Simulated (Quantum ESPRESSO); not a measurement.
# Input and output of a self-consistent single point for CoSi (P2_13, 8 atoms in the cell) (Quantum ESPRESSO)

Level of theory: PBE, PSlibrary PAW (PBE) pseudopotentials (plane waves; Quantum ESPRESSO 7.5).

Input:

```fortran
&control
 calculation = 'scf'
 prefix = 'cosi'
 outdir = './out'
 pseudo_dir = './'
 tprnfor = .true.
 tstress = .true.
/
&system
 ibrav = 0
 nat = 8
 ntyp = 2
 ecutwfc = 50
 ecutrho = 300
 occupations = 'smearing'
 smearing = 'gaussian'
 degauss = 0.0073499
/
&electrons
 conv_thr = 1.0e-11
 mixing_beta = 0.3
/
ATOMIC_SPECIES
Co    58.9332  Co.pbe-n-kjpaw_psl.1.0.0.UPF
Si    28.0850  Si.pbe-n-kjpaw_psl.1.0.0.UPF
ATOMIC_POSITIONS crystal
Co    0.8541000000    0.6459000000    0.3541000000
Co    0.6459000000    0.3541000000    0.8541000000
Co    0.3541000000    0.8541000000    0.6459000000
Co    0.1459000000    0.1459000000    0.1459000000
Si    0.1565400000    0.3434600000    0.6565400000
Si    0.3434600000    0.6565400000    0.1565400000
Si    0.6565400000    0.1565400000    0.3434600000
Si    0.8434600000    0.8434600000    0.8434600000
K_POINTS automatic
9 9 9  0 0 0
CELL_PARAMETERS angstrom
   4.4409770000     0.0000000000     0.0000000000
   0.0000000000     4.4409770000     0.0000000000
   0.0000000000     0.0000000000     4.4409770000
```

The program printed (abridged):

```
     file Co.pbe-n-kjpaw_psl.1.0.0.UPF: wavefunction(s)  4S 3D renormalized
     file Si.pbe-n-kjpaw_psl.1.0.0.UPF: wavefunction(s)  3S 3P renormalized
     Message from routine setup:
     using ibrav=0 with symmetry is DISCOURAGED, use correct ibrav instead
     G-vector sticks info
     --------------------
     sticks:   dense  smooth     PW     G-vecs:    dense   smooth      PW
     Sum        1685    1117    333                51867    28257    4457

     bravais-lattice index     =            0
     lattice parameter (alat)  =       8.3922  a.u.
     unit-cell volume          =     591.0608 (a.u.)^3
     number of atoms/cell      =            8
     number of atomic types    =            2
     number of electrons       =        52.00
     number of Kohn-Sham states=           31
     kinetic-energy cutoff     =      50.0000  Ry
     charge density cutoff     =     300.0000  Ry
     scf convergence threshold =      1.0E-11
     mixing beta               =       0.3000
     number of iterations used =            8  plain     mixing
     Exchange-correlation= SLA  PW   PBX  PBC
                           (   1   4   3   4   0   0   0)

     crystal axes: (cart. coord. in units of alat)
               a(1) = (   1.000000   0.000000   0.000000 )
               a(2) = (   0.000000   1.000000   0.000000 )
               a(3) = (   0.000000   0.000000   1.000000 )

     reciprocal axes: (cart. coord. in units 2 pi/alat)
               b(1) = (  1.000000  0.000000  0.000000 )
               b(2) = (  0.000000  1.000000  0.000000 )
               b(3) = (  0.000000  0.000000  1.000000 )

     ./Co.pbe-n-kjpaw_psl.1.0.0.UPF
     Pseudo is Projector augmented-wave + core cor, Zval =  9.0
     Shape of augmentation charge: PSQ
     Using radial grid of 1193 points,  6 beta functions with:
     Q(r) pseudized with 0 coefficients

     ./Si.pbe-n-kjpaw_psl.1.0.0.UPF
     Pseudo is Projector augmented-wave + core cor, Zval =  4.0
     Shape of augmentation charge: PSQ
     Using radial grid of 1141 points,  6 beta functions with:
     Q(r) pseudized with 0 coefficients

     atomic species   valence    mass     pseudopotential
     Co                9.00    58.93320     Co( 1.00)
     Si                4.00    28.08500     Si( 1.00)

     12 Sym. Ops. (no inversion) found ( 9 have fractional translation)

   Cartesian axes

     site n.     atom                  positions (alat units)
         1        Co     tau(   1) = (   0.8541000   0.6459000   0.3541000  )
         2        Co     tau(   2) = (   0.6459000   0.3541000   0.8541000  )
         3        Co     tau(   3) = (   0.3541000   0.8541000   0.6459000  )
         4        Co     tau(   4) = (   0.1459000   0.1459000   0.1459000  )
         5        Si     tau(   5) = (   0.1565400   0.3434600   0.6565400  )
         6        Si     tau(   6) = (   0.3434600   0.6565400   0.1565400  )
         7        Si     tau(   7) = (   0.6565400   0.1565400   0.3434600  )
         8        Si     tau(   8) = (   0.8434600   0.8434600   0.8434600  )

     number of k points=    45  Gaussian smearing, width (Ry)=  0.0073
                       cart. coord. in units 2pi/alat
        k(    1) = (   0.0000000   0.0000000   0.0000000), wk =   0.0027435
        k(    2) = (   0.0000000   0.0000000   0.1111111), wk =   0.0164609
        k(    3) = (   0.0000000   0.0000000   0.2222222), wk =   0.0164609
   [... 42 lines left out ...]

     Dense  grid:    51867 G-vectors     FFT dimensions: (  48,  48,  48)

     Smooth grid:    28257 G-vectors     FFT dimensions: (  40,  40,  40)

     Initial potential from superposition of free atoms

     starting charge      51.9967, renormalised to      52.0000

     Self-consistent Calculation

     iteration #  1     ecut=    50.00 Ry     beta= 0.30
     Davidson diagonalization with overlap
     ethr =  1.00E-02,  avg # of iterations =  2.0

     total energy              =    -835.06352074 Ry
     estimated scf accuracy    <       1.04534657 Ry

     iteration #  2     ecut=    50.00 Ry     beta= 0.30
     Davidson diagonalization with overlap
     ethr =  2.01E-03,  avg # of iterations =  3.4

     total energy              =    -835.41953674 Ry
     estimated scf accuracy    <       1.23534590 Ry

     iteration #  3     ecut=    50.00 Ry     beta= 0.30
     Davidson diagonalization with overlap
     ethr =  2.01E-03,  avg # of iterations =  1.0

     total energy              =    -835.40730979 Ry
     estimated scf accuracy    <       0.17184589 Ry

   [... 19 blocks of this kind left out ...]

     iteration # 23     ecut=    50.00 Ry     beta= 0.30
     Davidson diagonalization with overlap
     ethr =  8.15E-13,  avg # of iterations =  4.0

     total energy              =    -835.49675000 Ry
     estimated scf accuracy    <          2.0E-10 Ry

     iteration # 24     ecut=    50.00 Ry     beta= 0.30
     Davidson diagonalization with overlap
     ethr =  3.82E-13,  avg # of iterations =  1.6

     End of self-consistent calculation

          k = 0.0000 0.0000 0.0000 (  3575 PWs)   bands (ev):

     0.5232   6.0027   6.0027   6.0027   8.6833   8.6833   8.6833  10.4409
    10.4409  10.4409  11.1196  11.1373  11.1373  11.5028  11.5028  11.5028
    11.9132  11.9132  11.9132  13.3026  13.3026  13.3026  13.4383  13.4383
    14.2003  14.2003  14.2003  16.6695  16.6695  16.6695  17.0821

          k = 0.0000 0.0000 0.1111 (  3551 PWs)   bands (ev):

     0.6144   5.3076   6.0620   6.5164   8.2885   8.7387   9.2164   9.8995
    10.2300  10.9466  11.0159  11.1578  11.2983  11.4675  11.5017  11.5114
    11.8313  11.8987  12.0984  13.2013  13.2040  13.4164  13.4421  13.4475
    14.0359  14.1637  14.4492  16.2332  16.3790  16.6931  16.7402

   [... 43 blocks of this kind left out ...]

     the Fermi energy is    14.2165 ev

!    total energy              =    -835.49675000 Ry
     estimated scf accuracy    <          6.6E-12 Ry
     smearing contrib. (-TS)   =      -0.00048217 Ry
     internal energy E=F+TS    =    -835.49626784 Ry

     The total energy is F=E-TS. E is the sum of the following terms:
     one-electron contribution =     -11.48172981 Ry
     hartree contribution      =      70.79373522 Ry
     xc contribution           =    -156.21643419 Ry
     ewald contribution        =    -250.14466357 Ry
     one-center paw contrib.   =    -488.44717548 Ry

     convergence has been achieved in  24 iterations

     Forces acting on atoms (cartesian axes, Ry/au):

     atom    1 type  1   force =     0.00116848   -0.00116848    0.00116848
     atom    2 type  1   force =    -0.00116848    0.00116848    0.00116848
     atom    3 type  1   force =     0.00116848    0.00116848   -0.00116848
     atom    4 type  1   force =    -0.00116848   -0.00116848   -0.00116848
     atom    5 type  2   force =     0.00057897   -0.00057897    0.00057897
     atom    6 type  2   force =    -0.00057897    0.00057897    0.00057897
     atom    7 type  2   force =     0.00057897    0.00057897   -0.00057897
     atom    8 type  2   force =    -0.00057897   -0.00057897   -0.00057897

     Total force =     0.004517     Total SCF correction =     0.000001

          total   stress  (Ry/bohr**3)                   (kbar)     P=      -21.56
  -0.00014659   0.00000000   0.00000000          -21.56        0.00        0.00
   0.00000000  -0.00014659   0.00000000            0.00      -21.56        0.00
   0.00000000   0.00000000  -0.00014659            0.00        0.00      -21.56

   JOB DONE.
```

The run converged in 24 iterations.

The starting cell comes from a database of computed structures (which also holds hypothetical and non-ambient phases and stackings), without a prior relaxation at this level. Its lattice was rescaled by a random factor within 2.5 % of one. Spin polarisation is off.

Cost on one core of a shared machine: roughly 6 min.
